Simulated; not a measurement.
A geometry from early in the relaxation of W on a Cu site (middle of the slab) in a 3x3 cell of the 1x1 (100) surface of fcc Cu.

```xyz
36
Lattice="7.7004 0.0000 0.0000 0.0000 7.7004 0.0000 0.0000 0.0000 24.5000" Properties=species:S:1:pos:R:3 pbc="T T T"
Cu     1.2834     1.2834     9.5761
Cu     1.2834     3.8502     9.5761
Cu     1.2834     6.4170     9.5761
Cu     3.8502     1.2834     9.5761
Cu     3.8502     3.8502     9.5761
Cu     3.8502     6.4170     9.5761
Cu     6.4170     1.2834     9.5761
Cu     6.4170     3.8502     9.5761
Cu     6.4170     6.4170     9.5761
W      0.0000     0.0000    11.3366
Cu     0.0000     2.5668    11.3366
Cu     0.0000     5.1336    11.3366
Cu     2.5668     0.0000    11.3366
Cu     2.5668     2.5668    11.3366
Cu     2.5668     5.1336    11.3366
Cu     5.1336     0.0000    11.3366
Cu     5.1336     2.5668    11.3366
Cu     5.1336     5.1336    11.3366
Cu     1.2834     1.2834    13.1634
Cu     1.2834     3.8502    13.1634
Cu     1.2834     6.4170    13.1634
Cu     3.8502     1.2834    13.1634
Cu     3.8502     3.8502    13.1634
Cu     3.8502     6.4170    13.1634
Cu     6.4170     1.2834    13.1634
Cu     6.4170     3.8502    13.1634
Cu     6.4170     6.4170    13.1634
Cu     0.0000     0.0000    14.9239
Cu     0.0000     2.5668    14.9239
Cu     0.0000     5.1336    14.9239
Cu     2.5668     0.0000    14.9239
Cu     2.5668     2.5668    14.9239
Cu     2.5668     5.1336    14.9239
Cu     5.1336     0.0000    14.9239
Cu     5.1336     2.5668    14.9239
Cu     5.1336     5.1336    14.9239
```

Slab: 36 atoms, 5.3 Å thick at the start (thin: gaps and levels are the slab's own); k 4x4x1, smearing 0.1 eV, dipole-corrected; one frame; held to the start's symmetry, so lower structures may exist; no spin, no spin-orbit, no U.

Which of the free atoms feel forces over three tenths of the largest in PBE, and what are they? Held atoms (counted from 1): 1, 2, 3, 4, 5, 6, 7, 8, 9.



```json
[
 {"atom": "W10", "Fx (eV/Å)": "0.00", "Fy": "0.00", "Fz": "-0.71"},
 {"atom": "Cu19", "Fx (eV/Å)": "0.19", "Fy": "0.19", "Fz": "0.22"},
 {"atom": "Cu21", "Fx (eV/Å)": "0.19", "Fy": "-0.19", "Fz": "0.22"},
 {"atom": "Cu25", "Fx (eV/Å)": "-0.19", "Fy": "0.19", "Fz": "0.22"},
 {"atom": "Cu27", "Fx (eV/Å)": "-0.19", "Fy": "-0.19", "Fz": "0.22"},
 {"atom": "Cu11", "Fx (eV/Å)": "0.00", "Fy": "0.27", "Fz": "0.13"},
 {"atom": "Cu12", "Fx (eV/Å)": "0.00", "Fy": "-0.27", "Fz": "0.13"},
 {"atom": "Cu13", "Fx (eV/Å)": "0.27", "Fy": "0.00", "Fz": "0.13"},
 {"atom": "Cu16", "Fx (eV/Å)": "-0.27", "Fy": "0.00", "Fz": "0.13"}
]
```
